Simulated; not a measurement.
SnS2: pressure series

Base system: SnS2 in the CdI2 type structure (space group P-3m1, No. 164; layered, stacked along the Cartesian z axis).

```
SnS2
1.0
    3.66939     0.00000     0.00000
   -1.83470     3.17779     0.00000
    0.00000     0.00000     5.80621
Sn S
1 2
Direct
  0.00000   0.00000   0.00000
  0.33333   0.66667   0.25460
  0.66667   0.33333   0.74540
```

Cell and atoms are relaxed at each pressure.

Levels (PAW): PBE-D3(BJ) (420 eV, without spin-orbit coupling); PBEsol-D3(BJ) (420 eV, without spin-orbit coupling).

The base cell above is that of PBE-D3(BJ); each level relaxes its own structures.

| case | lattice parameter a, PBE-D3(BJ) | lattice parameter a, PBEsol-D3(BJ) |
|---|---|---|
| pressure −1 GPa | 3.684 Å | 3.638 Å |
| pressure 1.8 GPa | 3.647 Å | … |
| pressure 4.2 GPa | 3.621 Å | 3.583 Å |
| pressure 9 GPa | 3.578 Å | 3.544 Å |
| pressure 18 GPa | 3.513 Å | … |
| pressure 30 GPa | 3.443 Å | … |
| pressure 45 GPa | 3.370 Å | … |
| pressure 60 GPa | 3.304 Å | 3.251 Å |

Question: Complete the table.

Answer: 
- pressure 1.8 GPa, lattice parameter a, PBEsol-D3(BJ): 3.606 Å
- pressure 18 GPa, lattice parameter a, PBEsol-D3(BJ): 3.485 Å
- pressure 30 GPa, lattice parameter a, PBEsol-D3(BJ): 3.417 Å
- pressure 45 GPa, lattice parameter a, PBEsol-D3(BJ): 3.342 Å

PBE-D3(BJ) lies above PBEsol-D3(BJ) in every row, by 0.027 Å to 0.054 Å. They put the cases in the same order.

A case with no gap was solved on a k-mesh chosen for an insulator, which is coarse for it. Load acts through the strain it causes; cell and atoms are relaxed under it. Stability against distortions was not tested. No other phases were tried under pressure. The final runs are not spin-polarised.
